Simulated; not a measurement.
Start of a relaxation of TaS2 on TaS2 (TaS2 trigonal-prismatic (1H); facing atoms over hollows or bridges):

```xyz
6
Lattice="3.3128 0.0000 0.0000 -1.6564 2.8690 0.0000 0.0000 0.0000 27.3800" Properties=species:S:1:pos:R:3 pbc="T T T"
S      1.6564     0.9563     9.0000
Ta     0.0000     1.9127    10.5700
S      1.6564     0.9563    12.1400
S      0.0000     0.0000    15.2400
Ta     1.6564     0.9563    16.8100
S      0.0000     0.0000    18.3800
```

All values below come from PBE+D3(BJ) (plane waves to 420 eV, PAW). No spin–orbit coupling; the runs are not spin-polarised. Its k-point mesh 15×15×1, Fermi–Dirac width 0.05 eV. A dipole correction is on.

Held fixed: the whole cell; free forces relaxed under 0.012 eV/Å.

**Question.** What does it relax into, and how much energy is released?

**Answer.** The energy falls by 0.017 eV, and the end has space group P3m1, which the start had and the run cannot lower; the largest move of an atom within the cell is 0.140 Å (S6).

```xyz
6
Lattice="3.3128 0.0000 0.0000 -1.6564 2.8690 0.0000 0.0000 0.0000 27.3800" Properties=species:S:1:pos:R:3 pbc="T T T"
S      1.6564     0.9563     9.1383
Ta     0.0000     1.9127    10.7098
S      1.6564     0.9563    12.2690
S      0.0000     0.0000    15.1110
Ta     1.6564     0.9563    16.6719
S      0.0000     0.0000    18.2400
```
